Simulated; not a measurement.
BP under load (space group R3m), PBEsol with spin-orbit coupling, rigid bands. Condition of this run: uniaxial stress along [111] of -2 GPa (compression positive) (the target of the relaxation). Band gap 1.09 eV, N_c = 4.20e19 cm⁻³ and N_v = 1.69e19 cm⁻³ at 300 K, conductivity masses of 0.330 mₑ (electrons) and 0.413 mₑ (holes). Take k_BT = 0.02585 eV.

Problem. What built-in voltage has an abrupt junction with N_A = 1e16 and N_D = 1e18 cm⁻³, all dopants ionised?

Solution. V_bi = E_g/e − (k_BT/e) ln(N_c N_v/(N_A N_D)) = 1.09 − 0.02585 × 11.17 = 0.80 V, for the computed gap.

Problem. Find the intrinsic carrier density and the intrinsic Fermi level.

Solution. n_i = √(N_c N_v) exp(−E_g/2k_BT) = 2.66e19 × exp(−21.08) = 1.9e10 cm⁻³. The level lies (k_BT/2) ln(N_v/N_c) = -12 meV from mid-gap (positive towards the conduction band). Each 0.1 eV added to the gap lowers n_i by a factor of 6.9.

Problem. A film of it is 8 nm thick. Estimate the confinement energies in an infinite well.

Solution. ħ²π²/(2m t²) = 0.376 eV·nm²/(m/mₑ × t²) gives 17.8 meV for electrons and 14.2 meV for holes, so the gap would widen to about 1.12 eV. Finite barriers and nonparabolic bands lower this, and with several valleys or bands the heaviest mass along the normal sets the lowest level, not this average.

Rigid bands with the computed gap; masses take one relaxation time for all states.
